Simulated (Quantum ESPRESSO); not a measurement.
Worked example: self-consistent single point of La (P-1, 2 atoms in the cell) in Quantum ESPRESSO.

Method of the run: PBE, GBRV 1.5 ultrasoft (PBE) pseudopotentials (plane waves; Quantum ESPRESSO 7.5).

```xyz
2
Lattice="3.7610 0.0000 0.0000 -1.8805 3.2571 0.0000 0.0000 0.0000 6.1063" Properties=species:S:1:pos:R:3 pbc="T T T"
La    -0.0231     2.1731     1.5249
La     1.9036     1.0840     4.5814
```

Reference input (self-consistent single point, DFT, PBE, plane waves, GBRV 1.5 ultrasoft (PBE) pseudopotentials): ecutwfc = 40 Ry; ecutrho = 200 Ry; occupations = smearing; smearing = fd; degauss = 0.0099958 Ry; potentials = {La: la_pbe_v1.uspp.F.UPF}; K_POINTS = automatic 7 7 4 0 0 0; conv_thr = 1e-10 Ry; mixing_beta = 0.7. This run's input differs from it in these lines:

```diff
@@ -16,3 +16,3 @@
     smearing = 'fd'
-    degauss = 0.0099958
+    degauss = 0.02205
 /
```

The program printed (abridged):

```
     Self-consistent Calculation

     iteration #  1     ecut=    40.00 Ry     beta= 0.70

     Threshold (ethr) on eigenvalues was too large:
     Diagonalizing with lowered threshold

     negative rho (up, down):  1.103E-01 0.000E+00

     total energy              =    -205.17074481 Ry
     estimated scf accuracy    <       0.00919464 Ry

     iteration #  2     ecut=    40.00 Ry     beta= 0.70

     negative rho (up, down):  1.004E-01 0.000E+00

     total energy              =    -205.17184687 Ry
     estimated scf accuracy    <       0.00054522 Ry

     iteration #  3     ecut=    40.00 Ry     beta= 0.70

     negative rho (up, down):  9.913E-02 0.000E+00

     total energy              =    -205.17183090 Ry
     estimated scf accuracy    <       0.00091722 Ry

   [... 6 blocks of this kind left out ...]

     iteration # 10     ecut=    40.00 Ry     beta= 0.70

     negative rho (up, down):  9.724E-02 0.000E+00

     total energy              =    -205.17205931 Ry
     estimated scf accuracy    <          3.0E-10 Ry

     iteration # 11     ecut=    40.00 Ry     beta= 0.70

     negative rho (up, down):  9.724E-02 0.000E+00
     End of self-consistent calculation

     the Fermi energy is    11.1675 ev

!    total energy              =    -205.17205933 Ry
     estimated scf accuracy    <          3.2E-12 Ry
     smearing contrib. (-TS)   =      -0.07442632 Ry
     internal energy E=F+TS    =    -205.09763301 Ry

     convergence has been achieved in  11 iterations

     negative rho (up, down):  9.724E-02 0.000E+00

     Forces acting on atoms (cartesian axes, Ry/au):

     atom    1 type  1   force =     0.00044482   -0.00003126    0.00024877
     atom    2 type  1   force =    -0.00044482    0.00003126   -0.00024877

     Total force =     0.000722     Total SCF correction =     0.000003

     negative rho (up, down):  9.724E-02 0.000E+00
          total   stress  (Ry/bohr**3)                   (kbar)     P=       11.78
   0.00007479   0.00000552   0.00000004           11.00        0.81        0.01
   0.00000552   0.00007555  -0.00000000            0.81       11.11       -0.00
   0.00000004  -0.00000000   0.00008994            0.01       -0.00       13.23

   JOB DONE.
```

The run converged in 11 iterations. Against the reference run the free energy falls by 209 meV/atom, the pressure goes from 0.60 to 1.18 GPa and the largest force goes from 0.006 to 0.013 eV/Å.

The starting cell was generated: these elements placed on a structure prototype, without a prior relaxation; it need not be a known phase or ordering of this composition. Its atoms were displaced at random from the sites of space group no. 194.

Cost on one core of a shared machine: roughly 2 min.
